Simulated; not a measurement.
A structure of germanium (1 1 1) on silicon (1 1 1) (film strained to the substrate, faces as cut) off equilibrium:

```xyz
18
Lattice="3.8679 0.0000 0.0126 1.9339 3.3497 0.0230 -0.2143 -0.3917 30.0070" Properties=species:S:1:pos:R:3 pbc="T T T"
Si     2.5770     0.7548     0.5751
Si     2.5439     0.7964     2.9303
Si     4.4721     1.9161     3.7154
Si     4.4217     1.9619     6.0799
Si     2.4808     3.0781     6.8613
Si     2.4714     3.0679     9.2200
Si     2.4692     0.8247     9.9926
Si     2.4915     0.7215    12.3617
Si     4.4293     1.8240    13.1462
Si     4.4693     1.7491    15.4973
Ge     2.5371     2.8578    16.4123
Ge     2.6185     2.4639    18.9063
Ge     0.6863     1.3319    19.9523
Ge     0.7201     1.2581    22.5027
Ge     2.6504     0.1364    23.5687
Ge     2.6071     0.1876    26.1138
Ge     2.5990     2.4212    27.1807
Ge     2.3776     2.5888    29.6861
```

Method: PBE (plane waves to 420 eV, PAW). No spin–orbit coupling; the runs are not spin-polarised. Its k-point mesh 7×7×1, Fermi–Dirac width 0.05 eV.

Task: What forces act on the atoms (eV/Å, in the order given), and what is the pressure?

Result: 
```json
[
 {"atom": "Si1", "Fx": "0.055", "Fy": "-0.032", "Fz": "-0.508"},
 {"atom": "Si2", "Fx": "0.029", "Fy": "-0.007", "Fz": "-0.079"},
 {"atom": "Si3", "Fx": "-0.018", "Fy": "-0.013", "Fz": "0.049"},
 {"atom": "Si4", "Fx": "-0.002", "Fy": "-0.027", "Fz": "0.006"},
 {"atom": "Si5", "Fx": "0.048", "Fy": "-0.051", "Fz": "-0.039"},
 {"atom": "Si6", "Fx": "0.010", "Fy": "-0.067", "Fz": "0.052"},
 {"atom": "Si7", "Fx": "0.037", "Fy": "-0.037", "Fz": "0.026"},
 {"atom": "Si8", "Fx": "0.038", "Fy": "-0.005", "Fz": "-0.101"},
 {"atom": "Si9", "Fx": "-0.013", "Fy": "-0.016", "Fz": "0.057"},
 {"atom": "Si10", "Fx": "-0.013", "Fy": "0.103", "Fz": "0.588"},
 {"atom": "Ge11", "Fx": "0.016", "Fy": "-0.229", "Fz": "-0.304"},
 {"atom": "Ge12", "Fx": "-0.053", "Fy": "0.201", "Fz": "0.580"},
 {"atom": "Ge13", "Fx": "0.012", "Fy": "-0.029", "Fz": "-0.328"},
 {"atom": "Ge14", "Fx": "-0.035", "Fy": "0.085", "Fz": "0.420"},
 {"atom": "Ge15", "Fx": "-0.043", "Fy": "0.054", "Fz": "-0.437"},
 {"atom": "Ge16", "Fx": "0.016", "Fy": "-0.026", "Fz": "0.351"},
 {"atom": "Ge17", "Fx": "-0.110", "Fy": "0.103", "Fz": "-0.591"},
 {"atom": "Ge18", "Fx": "0.025", "Fy": "-0.009", "Fz": "0.259"}
]
```

Pressure: 0.92 GPa.
